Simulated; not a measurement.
# ZnSe: energy against volume

ZnSe (zinc blende, F-43m, 22.346 Å³/atom and stress up to 0.01 GPa in the relaxed cell, cube axes along x, y and z) under an equal strain ε along all three axes. PBEsol in a plane-wave DFT program (PAW, default set), 420 eV, 10×10×10 Γ-centred mesh, Fermi-Dirac smearing 0.05 eV; ions are relaxed, or left where forces stay under 0.02 eV/Å, within the symmetry of each cell.

Here V stands for volume and E for E less E0.

| volume (Å³/atom) | E less E0 (meV/atom) | pressure (GPa) |
|---|---|---|
| 21.032 | 17.61 | 4.54 |
| 21.356 | 9.73 | 3.28 |
| 21.683 | 4.25 | 2.11 |
| 22.013 | 1.05 | 1.02 |
| 22.346 | 0.00 | 0.00 |
| 22.683 | 1.00 | -0.94 |
| 23.023 | 3.93 | -1.81 |
| 23.367 | 8.71 | -2.63 |
| 23.714 | 15.22 | -3.38 |
| 24.418 | ? | ? |

Q: Using the third-order Birch-Murnaghan form, a cubic in V^(-2/3), estimate the missing E at V = 24.418 from the other rows, showing the fit.

A: With u = V^(-2/3) - 0.126, the rows have u = 0.005244, 0.003913, 0.002604, 0.001315, 0.000047, -0.001204, -0.002436, -0.003652, -0.004848. Least squares gives E = 0.004 - 53.1·u + 643167·u² + 1381282·u³. Residuals (row less fit): -0.002, 0.003, -0.001, 0.001, -0.003, 0.002, 0.000, 0.001, 0.000; standard error 0.002 (degrees of freedom: 5). Its minimum lies at u = 0.000041, so V0 = (0.126041)^(-3/2) = 22.35. There d²E/du² = 1287000 and d³E/du³ = 8288000, so B0 = (4/9) × 22.35^(-7/3) × 1287000 × 0.160218 = 65.1 GPa (the last factor turns the table's units into GPa). At the withheld row, u = -0.007188, so E = 0.004 - 53.1 × (-0.007188) + 643167 × (-0.007188)² + 1381282 × (-0.007188)³ = 33.103 meV/atom. The calculation gives 33.10 meV/atom, which the fit meets to the printed digits. The row lies outside the fitted rows, so this is an extrapolation. The scatter of the fitted rows lies at the last printed digit.

Other structures, which can take over under pressure, weren't tried. The same form fitted to the pressure column gives B0' = 4.6. Rows are the converged runs of the series near zero and its far end; series whose fitted rows scatter by over a few per cent of the range, as at a crossing or softening among them, aren't shown in this form.
